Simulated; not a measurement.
InP, element substitutions

Base system: InP in the zinc blende structure (space group F-43m, No. 216).

Space group F-43m (No. 216); a = b = c = 5.960 Å, α = β = γ = 90.00°

| atom | site | symmetry | x | y | z |
|---|---|---|---|---|---|
| P | 4c | -43m | 0.2500 | 0.2500 | 0.2500 |
| In | 4a | -43m | 0.0000 | 0.0000 | 0.0000 |
(The calculation used a cell of 2 atoms; values per cell refer to that cell.)

Each row replaces one element on all its sites; cell and atoms are relaxed.

Computed with PBE/PAW, scalar-relativistic without spin-orbit coupling, earlier PAW set.

```csv
variant,band gap,density
base,0.44 eV,4.57 g/cm³
In → Ir,zero,10.23 g/cm³
In → Cd,zero,4.61 g/cm³
P → Ga,zero,(withheld)
In → B,1.25 eV,(withheld)
```

### Question
What belongs in the blanks?

### Answer

- P → Ga, density: 4.86 g/cm³
- In → B, density: 2.95 g/cm³

Whether these cells are dynamically stable was not tested. As relaxed here, IrP, CdP and InGa are hypothetical phases, not in the database extracts checked. All final runs are without spin polarisation. An odd electron count without spin: CdP.
